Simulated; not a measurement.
Base system: MoN in the rock salt structure (space group Fm-3m, No. 225; a = 4.336 Å; a model cell, its experimental status unchecked). Axes: x, y, z lie along the cube axes.

(Cell as relaxed with PBE.)

Levels (PAW): PBE (420 eV, spin-orbit coupling left out); PBEsol (420 eV, scalar-relativistic without spin-orbit coupling).

Each level relaxes its own structure.

```json
[
 {"base": "volume per atom", "PBE": "10.19 Å³", "PBEsol": "9.89 Å³"},
 {"base": "lattice parameter a", "PBE": "8.193 bohr", "PBEsol": "8.112 bohr"},
 {"base": "band gap", "PBE": "zero", "PBEsol": "zero"}
]
```

The change: a free-standing slab of 2 layers (4 atoms, 2 a layer) is cut normal to the z axis, with 15 Å of vacuum and the in-plane cell held at bulk.

| quantity | PBE | PBEsol |
|---|---|---|
| shortest interatomic distance | 3.923 bohr | (withheld) |
| excess energy per area of both faces (slab less bulk energy over the cell's area: twice a surface energy) (uncertain by up to 0.07 J/m²) | 0.4 J/m² | (withheld) |
| band gap | zero | (withheld) |

### Question
Predict the PBEsol column.

### Answer

- shortest interatomic distance, PBEsol: 3.895 bohr
- excess energy per area of both faces (slab less bulk energy over the cell's area: twice a surface energy) (uncertain by up to 0.07 J/m²), PBEsol: 0.9 J/m²
- band gap, PBEsol: zero

PBE's shortest interatomic distance lies 0.028 bohr above PBEsol's (0.7 %); PBE's excess energy per area of both faces lies 0.5 J/m² below PBEsol's; the two agree on the band gap. Neither level is exact; PBEsol is the comparison here, not a measurement.

Slab and bulk use different k-meshes, which limits the precision of the excess energy. Whether these cells are dynamically stable was not tested. All final runs are without spin polarisation. An odd electron count without spin: MoN.
